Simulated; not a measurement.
Worked example: self-consistent single point of SrP2Os2 (I4/mmm, 5 atoms in the cell) in the unnamed code.

Level of theory: PBEsol with spin-orbit coupling, PAW files made with PBE (plane waves; the unnamed code).

```yaml
crystal:
  lattice:
    - [-2.02943, 2.02943, 5.69928]
    - [2.02943, -2.02943, 5.69928]
    - [2.02943, 2.02943, -5.69928]
  atoms:
    - { symbol: Sr, position: [0.00000, 0.00000, 0.00000] }
    - { symbol: P, position: [0.34985, 0.34985, 0.00000] }
    - { symbol: P, position: [0.65015, 0.65015, 0.00000] }
    - { symbol: Os, position: [0.75000, 0.25000, 0.50000] }
    - { symbol: Os, position: [0.25000, 0.75000, 0.50000] }
```

Reference input (self-consistent single point, DFT, PBEsol, plane waves, PAW files made with PBE): basis.ecutwfc = 420 eV; kpoints.mp_grid.grid = 7 7 7; hamiltonian.xc = pbesol; hamiltonian.pseudopotentials = {kind: paw} (the program's default PAW files); scf.occupations.method = fermi_dirac; scf.occupations.width = 0.1 eV. This run's input differs from it in these lines:

Unnamed-code input:
```diff
@@ -20,3 +20,6 @@
     paw: { folder: ./paw }
-    kind: paw
+    kind: paw_fr
+magnetization:
+  noncollinear: true
+  spin_orbit: true
 scf:
```

Output (repeated stretches shortened):

```
SCF iter   1: F=—  HF=-27540.032321 eV  |F-HF|=—  |Δ(HF+E_count)|=         —  Δρ=6.62e-2  dr2=9.15e0  dr2_m=0.00e0 (ungated)  ethr=3.10e-3  |M|=0.00e0 ∫|m|=0.00e0 μB  |m|>n=0.0e0 m-floor=0.0e0 τ_xc=0.0e0  β_m=0.30  ⟨swp⟩=11.4  Hψ=7696  notcnv=0  defer=2
all-band conjugate gradients solve this SCF's bands
preconditioner: auto → Kerker (q_TF=auto, 2.472 Å⁻¹)
spin=Noncollinear: Kerker preconditioning applied to the charge; magnetization (m_x, m_y, m_z) channels mix plain (no charge-response kernel on spin).
   [... lines left out ...]
SCF iter   8: F=—  HF=-27538.300600 eV  |F-HF|=—  |Δ(HF+E_count)|=   1.40e-7  Δρ=9.92e-6  dr2=2.57e-7  dr2_m=0.00e0 (ungated)  ethr=1.92e-10  |M|=0.00e0 ∫|m|=0.00e0 μB  |m|>n=0.0e0 m-floor=0.0e0 τ_xc=0.0e0  β_m=0.99  ⟨swp⟩=13.9  Hψ=7025  notcnv=0
SCF iter   9: F=-27538.300599 eV  HF=-27538.300600 eV  |F-HF|=3.04e-8  |Δ(HF+E_count)|=   4.26e-8  Δρ=3.59e-6  dr2=4.32e-8  dr2_m=0.00e0 (ungated)  ethr=1.92e-10  |M|=0.00e0 ∫|m|=0.00e0 μB  |m|>n=0.0e0 m-floor=0.0e0 τ_xc=0.0e0  ⟨swp⟩=4.2  Hψ=3992  notcnv=0
SCF 1 converged in 9 iterations: F = -27538.300599 eV  dr2 = 4.32e-8
Magnetization: |M| = 0.0000 μB,  M = (+0.0000, +0.0000, +0.0000) μB
Absolute magnetization: 0.0000 μB (∫|m|)
  site 0: m = (+0.0000, +0.0000, +0.0000) μB, |m| = 0.0000 μB  (R = 1.38 Å)
  site 1: m = (+0.0000, +0.0000, +0.0000) μB, |m| = 0.0000 μB  (R = 0.96 Å)
  site 2: m = (+0.0000, +0.0000, +0.0000) μB, |m| = 0.0000 μB  (R = 0.96 Å)
  site 3: m = (+0.0000, +0.0000, +0.0000) μB, |m| = 0.0000 μB  (R = 0.96 Å)
  site 4: m = (+0.0000, +0.0000, +0.0000) μB, |m| = 0.0000 μB  (R = 0.96 Å)
Free energy (F): -27538.300599 eV
Internal energy: -27538.235115 eV  (E = F + TS)
E sigma→0 (E₀):  -27538.267857 eV
Entropy (-TS):   -0.065484 eV (-13.097 meV/atom)
Fermi energy:    13.985941 eV
--- Forces (eV/Å), atoms counted from 1 ---
   [... lines left out ...]
  atom   5  Os     0.00000000    -0.00000000     0.00000000
--- Stress (GPa, compression-positive) ---
       -2.484795       0.000000       0.000000
        0.000000      -2.484795       0.000000
       -0.000000       0.000000      -1.828638
  P = ⅓ Tr σ = -2.2661 GPa (-22.661 kbar)
  The stress holds the Pulay correction. Without it, at fixed plane waves, as pw.x and ABINIT print it: P = -2.3533 GPa
```

The run converged in 9 iterations. Against the reference run the pressure stays near -2.27 GPa while the zz stress (positive for compression) goes from -2.25 to -1.83 GPa and the largest force goes from 0.224 to 0.336 eV/Å.

The starting cell comes from a database of computed structures (which also holds hypothetical and non-ambient phases and stackings), without a prior relaxation at this level. The unnamed code's pressure includes its estimate of the finite-basis (Pulay) stress.
